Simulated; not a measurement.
## cubic SrTiO3 (0 0 1) on diamond (0 0 1) (film strained to the substrate, started from cuts of the bulks and a machine-learned relaxation; metallic at this level, with no gap by band count)

A periodic stack without vacuum, cubic SrTiO3 (0 0 1) on diamond (0 0 1) (film strained to the substrate, started from cuts of the bulks and a machine-learned relaxation; metallic at this level, with no gap by band count): substrate slab C80, film Sr6Ti6O18, surface cells [[-3, -1], [-1, -2]] and [[-1, 1], [-1, -1]], film strained by +1.4 and +1.4 %, outermost planes C/C and OTi/OSr as cut, which need not be the usual terminations and can put a slab off its formula.

The start was prepared with a machine-learned potential, and the result is one local minimum, with the in-plane cell held and forces under 0.04 eV/Å; the film can end far from its bulk form.

These are PBE (plane waves to 420 eV, PAW) values and carry that method's errors. Scalar-relativistic, without spin–orbit coupling; PBE gaps are too small against experiment. Its k-point mesh 4×4×1, Fermi–Dirac width 0.05 eV.

interface area: 31.9 Å²
period: 27.67 Å
gaps between the outermost planes at the two interfaces: 1.26 and 1.26 Å
C–Sr contacts across the interfaces within 1.22 times the sum of covalent radii: 4, mean 2.95 Å
C–Ti contacts across the interfaces within 1.22 times the sum of covalent radii: 3, mean 2.24 Å
C–O contacts across the interfaces within 1.22 times the sum of covalent radii: 2, mean 1.28 Å
two interfaces: unlike, so that offsets are their mean
spin-polarised check at this geometry: keeps a moment, energy -0.04 eV
slope of the mean potential energy in the substrate: -2.6 MV/cm × e

```xyz
110
Lattice="5.6471 0.0001 -0.0061 0.0000 5.6463 0.0945 0.6296 3.1848 27.7293" Properties=species:S:1:pos:R:3 pbc="T T T"
C      4.5688     3.5971     2.1239
C      2.2233     4.6542     2.0966
C      3.4744     1.3906     2.0300
C      1.2023     2.5550     2.0719
C      5.6505     5.8084     2.0693
C      3.2008     3.7006     1.4115
C      0.9106     4.8516     1.2868
C      2.5713     2.4421     1.4141
C      5.8729     3.4575     1.3307
C      4.5389     0.7774     1.1711
C      5.1601     1.8608     3.8702
C      2.8821     3.0052     3.9239
C      3.9575     5.2807     3.9176
C      1.7308     0.7503     3.7964
C      0.5765     4.1472     3.9417
C      4.0777     2.4382     3.0308
C      1.7217     3.5956     3.1122
C      2.8325     5.8392     2.9609
C      0.6276     1.3307     2.8852
C      5.0425     4.7385     3.0446
C      4.5577     3.5434     5.6921
C      2.2945     4.6779     5.7064
C      3.4295     1.2826     5.6454
C      1.1740     2.4111     5.6704
C      5.6853     5.8034     5.7197
C      3.4244     4.1289     4.8153
C      1.1603     5.2633     4.8159
C      2.3049     1.8549     4.7574
C      5.6895     2.9894     4.7951
C      4.5573     0.7332     4.7407
C      5.1224     1.8204     7.4415
C      2.8653     2.9502     7.4641
C      3.9957     5.2070     7.5002
C      1.7349     6.3375     7.5208
C      0.6086     4.0769     7.4861
C      3.9898     2.4003     6.5609
C      1.7361     3.5293     6.5812
C      2.8652     5.7873     6.6174
C      0.6036     1.2707     6.5440
C      5.1282     4.6565     6.5986
C      4.5654     3.4831     9.2563
C      2.3040     4.6128     9.2795
C      3.4280     1.2265     9.2190
C      1.1728     2.3545     9.2417
C      5.6896     5.7427     9.2937
C      3.4328     4.0630     8.3757
C      1.1734     5.1925     8.3969
C      2.3001     1.8067     8.3373
C      5.6903     2.9333     8.3531
C      4.5594     6.3225     8.4111
C      5.1338     1.7565    11.0011
C      2.8641     2.8936    11.0240
C      3.9989     5.1477    11.0759
C      1.7459     6.2666    11.0996
C      0.6026     4.0284    11.0674
C      3.9978     2.3406    10.1258
C      1.7339     3.4730    10.1539
C      2.8701     5.7254    10.1920
C      0.6139     1.2067    10.1149
C      5.1261     4.6002    10.1714
C      4.4900     3.4398    12.8011
C      2.2825     4.5472    12.9308
C      3.5108     6.7900    12.8415
C      1.1678     2.2852    12.7256
C      5.7200     5.6908    12.9477
C      3.4007     4.0160    11.9526
C      1.1755     5.1340    12.0235
C      2.3230     1.7377    11.8786
C      5.6727     2.8823    11.9010
C      4.6030     6.2513    11.9834
C      5.3193     2.1152    14.5174
C      2.6442     2.3472    14.3575
C      3.9958     5.0716    14.5974
C      2.0051     6.6847    14.5852
C      0.3548     3.5137    14.5401
C      4.0070     2.2809    13.7006
C      1.6844     3.3448    13.7732
C      2.9181     5.7262    13.7992
C      0.6553     6.8797    13.8277
C      5.1004     4.4886    13.7804
Sr     2.4755     3.3306    18.6875
Sr     5.2508     6.1219    18.7692
Ti     2.2549     6.2207    16.8762
Ti     5.3632     3.0560    16.5234
O      1.0203     7.5534    17.2414
O      3.9143     4.9271    15.8518
O      3.7905     7.7186    16.9674
O      1.1557     4.8082    16.9085
O      2.7522     5.9098    18.7383
O      5.1093     3.5828    18.6896
Sr     2.5099     3.2615    22.5367
Sr     5.3759     6.0618    22.5908
Ti     2.5165     6.0866    20.7435
Ti     5.3016     3.2745    20.4745
O      1.0456     7.5375    20.4759
O      3.9195     4.7362    20.9338
O      3.8847     7.5712    20.6887
O      1.0944     4.7074    20.7454
O      2.3828     6.3096    22.6741
O      5.4105     3.0279    22.6009
Sr     2.5712     3.2472    26.5238
Sr     5.4700     6.0982    26.5743
Ti     2.5924     6.0576    24.7506
Ti     5.3821     3.2351    24.3608
O      1.0733     7.6124    24.9566
O      3.8819     4.6033    24.4917
O      3.9670     7.4911    24.9213
O      0.9476     4.6783    24.5475
O      2.3937     5.7464    26.4779
O      5.0111     3.7872    27.6369
```
